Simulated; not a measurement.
Starting structure for CF2 on the 1x1 (0001) surface of hcp Ru, one in a 2x2 cell, started at the site 'top Ru'.

```yaml
crystal:
  lattice:
    - [5.44280, 0.00000, 0.00000]
    - [-2.72140, 4.71360, 0.00000]
    - [0.00000, 0.00000, 25.50000]
  atoms:
    - { symbol: Ru, position: [0.33333, 0.16667, 0.37633] }
    - { symbol: Ru, position: [0.33333, 0.66667, 0.37633] }
    - { symbol: Ru, position: [0.83333, 0.16667, 0.37633] }
    - { symbol: Ru, position: [0.83333, 0.66667, 0.37633] }
    - { symbol: Ru, position: [0.16667, 0.33333, 0.45766] }
    - { symbol: Ru, position: [0.16667, 0.83333, 0.45766] }
    - { symbol: Ru, position: [0.66667, 0.33333, 0.45766] }
    - { symbol: Ru, position: [0.66667, 0.83333, 0.45766] }
    - { symbol: Ru, position: [0.33333, 0.16667, 0.54234] }
    - { symbol: Ru, position: [0.33333, 0.66667, 0.54234] }
    - { symbol: Ru, position: [0.83333, 0.16667, 0.54234] }
    - { symbol: Ru, position: [0.83333, 0.66667, 0.54234] }
    - { symbol: Ru, position: [0.16667, 0.33333, 0.62367] }
    - { symbol: Ru, position: [0.16667, 0.83333, 0.62367] }
    - { symbol: Ru, position: [0.66667, 0.33333, 0.62367] }
    - { symbol: Ru, position: [0.66667, 0.83333, 0.62367] }
    - { symbol: C, position: [0.16667, 0.33333, 0.71230] }
    - { symbol: F, position: [0.36142, 0.33333, 0.74367] }
    - { symbol: F, position: [0.97191, 0.33333, 0.74367] }
```

The numbers are results of PBE (plane waves to 420 eV, PAW), not measurements.

Model: 19-atom slab, 6.3 Å thick at the start under the adsorbate (thin: gaps and levels are the slab's own), 6x6x1 mesh, Fermi-Dirac 0.1 eV, dipole correction, 8 atoms held, the rest relaxed; start symmetry kept, larger cells not searched; no spin, no spin-orbit, no U, no dispersion correction. Held atoms (counted from 1): 1, 2, 3, 4, 5, 6, 7, 8.

Question: Which atoms move most when this structure relaxes, how far, and what energy is gained?

Answer: the energy falls by 0.62 eV. At the end it is bonded to Ru. In PBE this state lies 0.09 eV over the lowest of the starts that converged ('bridge Ru-Ru (span 2.7 Å)'). Moves over a fifth of the largest (Å, atoms counted from 1):

```json
[
 {"atom": "C17", "Δx": "0.00", "Δy": "-0.02", "Δz": "-0.18"},
 {"atom": "Ru13", "Δx": "0.00", "Δy": "-0.03", "Δz": "0.17"},
 {"atom": "F18", "Δx": "0.00", "Δy": "-0.02", "Δz": "-0.16"},
 {"atom": "F19", "Δx": "0.00", "Δy": "-0.02", "Δz": "-0.16"}
]
```

Path of the relaxation:

| step | E − E_final (eV) | largest force component (eV/Å) |
|---|---|---|
| 1 | 0.619 | 3.105 |
| 2 | 0.036 | 0.859 |
| 4 | 0.024 | 0.335 |
| 6 | 0.003 | 0.094 |
| 7 | 0.000 | 0.049 |
| 8 | 0.000 | 0.012 |
